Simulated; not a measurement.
Input for MgO 3C with extrinsic stacking, 10 layers (in a parent form that need not be the stable one):

Input:
```yaml
crystal:
  lattice:
    - [3.261435075, 0.0, 0.0]
    - [-1.630717537, 2.824485629, 0.000000017]
    - [0.0, 0.000000159, 26.62950629]
  atoms:
    - { symbol: Mg, position: [0.0, 0.0, 0.0] }
    - { symbol: O, position: [0.0, 0.0, 0.075] }
    - { symbol: Mg, position: [0.3333333, 0.6666667, 0.1] }
    - { symbol: O, position: [0.3333333, 0.6666667, 0.175] }
    - { symbol: Mg, position: [0.6666667, 1.3333333, 0.2] }
    - { symbol: O, position: [0.6666667, 1.3333333, 0.275] }
    - { symbol: Mg, position: [0.0, 0.0, 0.3] }
    - { symbol: O, position: [0.0, 0.0, 0.375] }
    - { symbol: Mg, position: [0.3333333, 0.6666667, 0.4] }
    - { symbol: O, position: [0.3333333, 0.6666667, 0.475] }
    - { symbol: Mg, position: [0.6666667, 1.3333333, 0.5] }
    - { symbol: O, position: [0.6666667, 1.3333333, 0.575] }
    - { symbol: Mg, position: [0.0, 0.0, 0.6] }
    - { symbol: O, position: [0.0, 0.0, 0.675] }
    - { symbol: Mg, position: [0.3333333, 0.6666667, 0.7] }
    - { symbol: O, position: [0.3333333, 0.6666667, 0.775] }
    - { symbol: Mg, position: [0.6666667, 1.3333333, 0.8] }
    - { symbol: O, position: [0.6666667, 1.3333333, 0.875] }
    - { symbol: Mg, position: [0.3333333, 0.6666667, 0.9] }
    - { symbol: O, position: [0.3333333, 0.6666667, 0.975] }
basis:
  ecutwfc: 420
  ecutrho_ratio: 4
  xc_grid: 2
kpoints:
  mp_grid: { grid: [9, 9, 2] }
hamiltonian:
  xc: pbe
  dispersion: none
  pseudopotentials: { kind: paw }
scf:
  n_extra_bands: 14
  occupations: { method: fermi_dirac, width: 0.01 }
output:
  forces: true
  stress: true
  eigenstates:
    kpoints:
      - [0, 0, 0]
      - [0.5, 0, 0]
      - [0.5, 0, 0.5]
    e_range: [-4.0, 6.0]
    localisation: true
relax:
  f_tol: 0.01
  max_steps: 60
  cell: { fix: [a, b, gamma], stress_tol: 0.03 }
```

All values below come from PBE (plane waves to 420 eV, PAW). Spin–orbit coupling is left out. Its k-point mesh 9×9×2, Fermi–Dirac width 0.01 eV.

**Question.** What does the end of the output print (band table and long remarks left out, numbers rounded to eight decimals)?

**Answer.** 
```
SCF converged after 6 iterations
Free energy (F): -24939.484907 eV
Harris-Foulkes:  -24939.484907 eV  (|F-HF|=7.28e-12)
Internal energy: -24939.484907 eV  (E = F + TS)
E sigma→0 (E₀):  -24939.484907 eV
Fermi energy:    6.237044 eV
--- Per-component energies (eV) ---
  E_band       = -3400.358649
  E_kinetic    = 2535.607705
  E_local      = -18832.862265  (includes V_loc(G=0)·N_el)
  E_nonlocal   = 1430.206441
  E_hartree    = 6712.661394
  E_xc         = -1043.358262
  E_vxc        = -1335.839480  (∫ρ·V_xc dr)
  E_paw        = -4499.035979  (= ΣΔE_a)
  E_vpaw       = -622.818949  (= ΣTr[D̂ρ^β])
  E_aug_tail   = 0.024923  (compensation charges beyond the density's cutoff)
  E_ewald      = -11242.728864
  E_smearing   = 0.000000  (= −TS)
  E_closure    = 0.000000  (closes the sum)
  Σ components = -24939.484907   (vs F -24939.484907, Δ=0.00e0)
--- Forces (eV/Å), atoms counted from 1 ---
  atom   1  Mg    0.00000000     0.00000000    -0.00466777
  atom   2  O     0.00000000    0.00000000     0.00368225
  atom   3  Mg     0.00000000     0.00000000    -0.00107673
  atom   4  O     0.00000000    0.00000000     0.00366826
  atom   5  Mg     0.00000000     0.00000000    -0.00342144
  atom   6  O     0.00000000    0.00000000     0.00372883
  atom   7  Mg     0.00000000     0.00000000    -0.00372609
  atom   8  O     0.00000000    0.00000000     0.00358064
  atom   9  Mg     0.00000000     0.00000000    -0.00355545
  atom  10  O     0.00000000    0.00000000     0.00352541
  atom  11  Mg     0.00000000     0.00000000    -0.00348885
  atom  12  O     0.00000000    0.00000000     0.00354466
  atom  13  Mg     0.00000000     0.00000000    -0.00357052
  atom  14  O     0.00000000    0.00000000     0.00349916
  atom  15  Mg     0.00000000     0.00000000    -0.00391137
  atom  16  O     0.00000000    0.00000000     0.00244339
  atom  17  Mg     0.00000000     0.00000000    -0.00491246
  atom  18  O      0.00000000    0.00000000     0.00347755
  atom  19  Mg    0.00000000     0.00000000    -0.00132275
  atom  20  O      0.00000000    0.00000000     0.00244609
  max |Σ_I F_I| component: 5.72e-5 eV/Å
--- Stress (GPa, compression-positive) ---
        0.479579       0.000000       0.000000
        0.000000       0.479579       0.000000
        0.000000       0.000000      -0.008586
  P = ⅓ Tr σ = 0.3169 GPa (3.169 kbar)
--- Relaxed structure (4 steps of the walk, 4 accepted, 1 SCFs on fresh bases) ---
  F+E_penalty+E_count = -24939.48490715 eV   max|allowed force component| = 4.910e-3 eV/Å   (the final SCF, on the basis selected at the relaxed cell)
  cell:  # Å, volume = 244.5142 Å³
    - [3.26143508, 0.0, 0.0]
    - [-1.63071754, 2.82448563, 0.0]
    - [0.0, 0.0, 26.54336640]
  atoms:
    - { symbol: Mg, position: [0.0, 0.0, -0.00017910] }
    - { symbol: O, position: [0.0, 0.0, 0.07459968] }
    - { symbol: Mg, position: [0.33333333, 0.66666667, 0.09894355] }
    - { symbol: O, position: [0.33333333, 0.66666667, 0.17432271] }
    - { symbol: Mg, position: [0.66666667, 1.33333333, 0.19923912] }
    - { symbol: O, position: [0.66666667, 1.33333333, 0.27460673] }
    - { symbol: Mg, position: [0.0, 0.0, 0.29951400] }
    - { symbol: O, position: [0.0, 0.0, 0.37488201] }
    - { symbol: Mg, position: [0.33333333, 0.66666667, 0.39978889] }
    - { symbol: O, position: [0.33333333, 0.66666667, 0.47515708] }
    - { symbol: Mg, position: [0.66666667, 1.33333333, 0.50006387] }
    - { symbol: O, position: [0.66666667, 1.33333333, 0.57543232] }
    - { symbol: Mg, position: [0.0, 0.0, 0.60033918] }
    - { symbol: O, position: [0.0, 0.0, 0.67570815] }
    - { symbol: Mg, position: [0.33333333, 0.66666667, 0.70061825] }
    - { symbol: O, position: [0.33333333, 0.66666667, 0.77597664] }
    - { symbol: Mg, position: [0.66666667, 1.33333333, 0.80064608] }
    - { symbol: O, position: [0.66666667, 1.33333333, 0.87542592] }
    - { symbol: Mg, position: [0.33333333, 0.66666667, 0.89977275] }
    - { symbol: O, position: [0.33333333, 0.66666667, 0.97514216] }
```

Cost: roughly 2.3 core-minutes.
